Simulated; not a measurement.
The parent structure is GaN in the zinc blende structure (space group F-43m, No. 216; a = 4.549 Å). Axes: x, y, z lie along the cube axes.

One thing is altered: uniaxial strain ε_xx = +1.91 %, all other strain components held at zero, atoms relaxed at fixed cell.

Levels (PAW): PBE (420 eV, no spin-orbit coupling); PBE+SOC (420 eV, noncollinear with spin-orbit coupling).

The geometry is relaxed with PBE.

PBE valence-band top at Γ: 0.00, 0.00, -0.09 eV
PBE gap character: direct at Γ
PBE band gap: 1.39 eV
PBE electron mass: 0.13 mₑ (at Γ)

### Question
Predict the valence-band top at Γ, gap character, band gap and electron mass from PBE+SOC.

### Answer
The valence-band top at Γ (three highest Kramers pairs, from the VBM) becomes 0.00, -0.01, -0.09 eV (PBE: 0.00, 0.00, -0.09 eV); the gap character stays direct at Γ; the band gap stays 1.39 eV; the electron mass is still 0.13 mₑ (at Γ).

Single points use the geometry relaxed with PBE. Differences between runs with and without spin-orbit coupling are approximate. Effective masses come from finite differences of ±0.01 Å⁻¹. No phonon test of stability was made. This is not the structure that GaN has at room temperature and ambient pressure. Labels are those of the standard path for the cell's own space group.
